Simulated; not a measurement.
A stack in vacuum: 3 layers of AlN-ML, started at parallel, shifted by (1/3,2/3) (facing Al atop N, held by symmetry; AlN-ML a predicted or substrate-bound sheet, here free).

Computed with PBE+D3(BJ) (plane waves to 420 eV, PAW). No spin–orbit coupling; PBE gaps are too small against experiment. Its k-point mesh 12×12×1, Fermi–Dirac width 0.01 eV. A dipole correction is on.

Predict its spacing and gap.


- gap between facing atomic planes: 2.65, 2.62 Å
- step of the vacuum level across the stack (top less bottom): +1.88 eV
- PBE gap over the mesh and listed points off it: 1.91 eV, indirect (lowest direct gap 2.52 eV)
- valence and conduction edges under the vacuum level of the lower face: 3.96 and 2.05 eV
